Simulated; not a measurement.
Faces of hexagonal (lonsdaleite) Si in 1x1 cells, as slabs relaxed from ideal cuts; for each face the lowest of the symmetric, stoichiometric cuts that were computed. Bonds formed are counted over both faces of the slab. The slabs keep the symmetry of their cuts; real faces may buckle, or reconstruct in larger cells. No spin polarisation (dangling bonds could carry moments), no spin-orbit coupling, no Hubbard U.

Computed with PBE (plane waves to 420 eV, PAW).

| face | cell area (Å²) | outermost plane spacing of the ideal cut (Å) | γ unrelaxed (J/m²) | γ relaxed (J/m²) | ionisation potential, top face (eV) |
|---|---|---|---|---|---|
| (0001) | 12.85 | 0.80 | 1.67 | 1.62 | ___ |
| (10-10) | 24.51 | 1.11 | 1.36 | 1.22 | 4.54 |
| (10-11) (2 Si–Si bonds formed) | 27.68 | 1.36 | 1.92 | 1.45 | 4.81 |
| (11-20) | 42.46 | 1.93 | 1.51 | ___ | 4.55 |
| (11-21) | 44.36 | 0.23 | 1.86 | 1.63 | ___ |
| (21-30) | 64.86 | 0.42 | 1.50 | 1.36 | 4.53 |
| (21-32) (2 Si–Si bonds formed; like top atoms buckled by 0.6 Å) | 69.76 | 0.10 | 1.88 | 1.52 | 4.55 |

**Question.** Some entries are withheld; supply them.

**Answer.** 
- (0001), ionisation potential, top face (eV): 4.57
- (11-20), γ relaxed (J/m²): 1.39
- (11-21), ionisation potential, top face (eV): 4.45
